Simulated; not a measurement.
Consider CdSiP2 in the chalcopyrite structure (space group I-42d, No. 122; a = 5.644 Å, c = 10.500 Å). Axes: x, y, z lie along a, b, c of the conventional cell.

It is then changed as follows: uniaxial stress, 3 GPa compression along z, with the cell and atoms free to relax against it.

Levels (PAW): PBEsol (420 eV, spin-orbit coupling left out); r2SCAN (500 eV, no spin-orbit coupling).

The geometry is relaxed with PBEsol.

| Property | Result |
|---|---|
| PBEsol width of the top valence band | 1.22 eV |
| PBEsol pressure | 10.0 kbar |
| PBEsol band gap | 0.81 eV |

Question: How does going to r2SCAN change the width of the top valence band, pressure and band gap?

Answer: The width of the top valence band remains 1.22 eV; the pressure goes up by 13.9 kbar (10.0 kbar → 23.9 kbar); the band gap grows by 0.34 eV to 1.15 eV.

Single points use the geometry relaxed with PBEsol. Their cutoffs differ, which shifts pressures a little. Load acts through the strain it causes; cell and atoms are relaxed under it. Stability under load was not tested beyond the relaxation.
